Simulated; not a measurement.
wurtzite AlN, (10-10) cell, strained to ZnO -1.0% (held in plane at the lattice of ZnO strained by -1 %): strain +3.72 and +4.44 % in plane, -2.19 % along the normal after relaxing.

```yaml
crystal:
  lattice:
    - [3.24669, 0.00000, 0.00000]
    - [0.00000, 5.24087, 0.00000]
    - [0.00000, 0.00000, 5.30309]
  atoms:
    - { symbol: Al, position: [0.00000, 0.99973, 0.00132] }
    - { symbol: N, position: [0.00000, 0.37627, 0.00550] }
    - { symbol: Al, position: [0.50000, 0.49973, 0.16535] }
    - { symbol: N, position: [0.50000, 0.87627, 0.16117] }
    - { symbol: Al, position: [0.50000, 0.99973, 0.50132] }
    - { symbol: N, position: [0.50000, 0.37627, 0.50550] }
    - { symbol: Al, position: [0.00000, 0.49973, 0.66535] }
    - { symbol: N, position: [0.00000, 0.87627, 0.66117] }
```

Methods: PBE (plane waves to 420 eV, PAW); PBE with spin-orbit coupling (plane waves to 420 eV, PAW); HSE06 (plane waves to 420 eV, PAW); HSE06 with spin-orbit coupling (plane waves to 420 eV, PAW). Geometries and values that name no level are of the first. Values not marked SOC have no spin–orbit coupling; PBE gaps are too small against experiment. Its k-point mesh 10×6×6, Fermi–Dirac width 0.01 eV. HSE06 ran on meshes of its own (6×4×4, 5×3×3); its edges and gaps are taken over the mesh and over extra points off it, mostly where PBE has its edges.

All levels ran on one geometry.

| level | mesh | gap (eV) | valence edge over the mean potential (eV) | conduction edge (eV) |
|---|---|---|---|---|
| PBE | 10×6×6 | 3.38 | 3.31 | 6.69 |
| HSE06 | 6×4×4 | 4.70 | 2.39 | 7.09 |
| PBE+SOC | 10×6×6 | 3.38 | 3.31 | 6.69 |
| HSE06+SOC | 5×3×3 | 4.70 | 2.40 | 7.09 |
